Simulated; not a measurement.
# (Hf,Ce)O2: CeHfO4

A 24-atom cell of (Hf,Ce)O2 started in the polar orthorhombic (Pca2_1) structure, site fractions Hf 0.500, Ce 0.500, short-range order +0.50 among the nearest mixed sites of the first mixed sublattice (0 is random, a negative value favours unlike neighbours), space group Pca2_1 at the end, an ordered arrangement that its symmetry holds.

Methods: PBE (plane waves to 420 eV, PAW); PBE with spin-orbit coupling (plane waves to 420 eV, PAW). Geometries and values that name no level are of the first. Values not marked SOC have no spin–orbit coupling; the runs are not spin-polarised; PBE gaps are too small against experiment; cerium has no Hubbard term. Its k-point mesh 4×2×4, Fermi–Dirac width 0.01 eV.

volume per atom: 13.17 Å³
Ce–O bonds (within 1.22 times the sum of covalent radii): 2.386 Å on average, from 2.287 to 2.597 (32)
Hf–O bonds (within 1.22 times the sum of covalent radii): 2.110 Å on average, from 2.028 to 2.211 (24)
check of the structure type: not passed: over a tenth of the atoms count other neighbours than the ideal type within 1.2 times their shortest bond (scaled by covalent radii), so no mixing enthalpy is given
PBE gap over the mesh and listed points off it: 1.89 eV
PBE+SOC gap over the mesh and listed points off it: 1.75 eV

```xyz
24
Lattice="5.5937 0.0000 0.0000 0.0000 10.4926 0.0000 0.0000 0.0000 5.3866" Properties=species:S:1:pos:R:3 pbc="T T T"
Hf     3.1476     3.8766     1.4100
Ce     2.8790     9.2254     1.7307
Hf     5.2405     3.8766     4.1033
Ce     5.5093     9.2255     4.4241
Hf     2.4437     1.3681     4.1033
Ce     2.7125     6.5118     4.4241
Hf     0.3508     1.3681     1.4100
Ce     0.0821     6.5118     1.7308
O      4.5302     5.1070     0.2487
O      4.6206    10.4854     0.7262
O      3.8579     5.1070     2.9421
O      3.7676    10.4853     3.4195
O      1.0610     0.1377     2.9421
O      0.9707     5.2520     3.4196
O      1.7334     0.1377     0.2488
O      1.8237     5.2519     0.7262
O      2.0070     2.4736     2.3697
O      1.5191     7.8884     3.0356
O      0.7874     2.4736    -0.3236
O      1.2757     7.8883     0.3424
O      3.5845     2.7709    -0.3235
O      4.0726     7.8489     0.3423
O      4.8036     2.7708     2.3699
O      4.3160     7.8489     3.0356
```
